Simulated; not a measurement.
For Ti3SiC2 (P6_3/mmc), the program with PBEsol, DFPT electron-phonon coupling, linearised Boltzmann equation gives a transport coupling λ_tr = 0.330 and a Drude plasma energy ħω_p = 3.92 eV along z (a = (3.04, 0.00, 0.00) Å; b = (-1.52, 2.63, 0.00) Å; c = (0.00, 0.00, 17.58) Å).

Task: Estimate the resistivity at 300 K from the high-temperature formula ρ = 2π λ_tr k_B T / (ħ ε₀ ω_p²), and say how the full Boltzmann solution compares.

Result: The scattering rate is 1/τ = 2π λ_tr k_B T/ħ = 8.14e13 s⁻¹ and ω_p = 5.96e15 s⁻¹, so ρ ≈ 25.9 μΩ·cm. The Boltzmann solution gives 19.4 μΩ·cm, 0.75 times the estimate; it lies lower because k_BT is not large against the phonon energies and the solution lets the distribution adjust.

A metal at this level (no band gap). Only scattering by harmonic phonons is included (no impurities, grain boundaries, electron-electron scattering or thermal expansion). Spin-orbit coupling is left out. Halving the electron mesh (32x32x8) moves the resistivity by up to 3 % at 300 K, the coupling by up to 4 %. Smearing 0.20 eV; phonons on a 5x5x1 q mesh, which this run doesn't test.
